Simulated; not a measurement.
## Hypothetical fluorite HfGe2: thickness series

Base system: HfGe2 in the fluorite structure (space group Fm-3m, No. 225; a = 6.356 Å; a hypothetical phase, not in the database extracts checked). Axes: x, y, z lie along the cube axes.

Free-standing slabs (3 atom(s) a layer) normal to [111] with 15 Å of vacuum; in-plane cell held at bulk.

Computed with PBEsol, without spin-orbit coupling.

Notes on the quantities. excess energy per area of both faces: slab less fluorite bulk energy over the cell's area; uncertain by up to 0.2 J/m². It is not twice a surface energy here: slabs of two or more layers relax far away from the fluorite structure, so the value also holds the energy gained by that change and does not settle with thickness.

| case | shortest interatomic distance | excess energy per area of both faces | change of the spacing d23 from its bulk value of 0.917 Å | change of the spacing d12 from its bulk value of 0.917 Å |
|---|---|---|---|---|
| base | 275.2 pm | – | – | – |
| 1 layer | 274.9 pm | – | – | -1.0 % |
| 2 layers | 267.6 pm | 1.36 J/m² | +39.5 % | -28.6 % |
| 3 layers | 268.7 pm | 1.4 J/m² | +40.5 % | -24.1 % |
| 4 layers | 260.8 pm | 0.8 J/m² | +54.5 % | -32.2 % |
| 5 layers | 267.6 pm | 1.4 J/m² | +48.5 % | -27.8 % |
| 6 layers | 262.5 pm | 0.2 J/m² | +52.4 % | -31.9 % |

Slab and bulk use different k-meshes, which limits the precision of the excess energy. Stability against distortions was not tested. The final runs are not spin-polarised. HfGe2 has a high density of states at the Fermi level and may be magnetic at this level.
